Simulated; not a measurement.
```xyz
5
Lattice="3.9554 0.0000 0.0000 0.0000 3.9554 0.0000 0.0000 0.0000 4.0442" Properties=species:S:1:pos:R:3 pbc="T T T"
Ba     1.9777     1.9777     2.3560
Ti     0.0000     0.0000     0.3954
O      0.0000     1.9777     0.2566
O      1.9777     0.0000     0.2566
O      0.0000     0.0000     2.2355
```

Another polymorph of this substance is known too; which is more stable was not tested here. Dynamical quadrupoles are not included, which affects long acoustic waves in this non-centrosymmetric crystal.

**Question.** Is this relaxed cell dynamically stable according to harmonic phonons (finite displacements on a 3×3×3 mesh, PBEsol density-functional theory (plane waves, PAW), k mesh 6×6×6)? If not, where is the strongest instability?

**Answer.** No. The softest mode is 115i cm⁻¹ at q = (0.000, 0.000, 0.000) in fractions of the reciprocal vectors of this cell, and 15 of the 27 wave vectors of the mesh carry a mode beyond 15i cm⁻¹.

The program is a first-principles code.
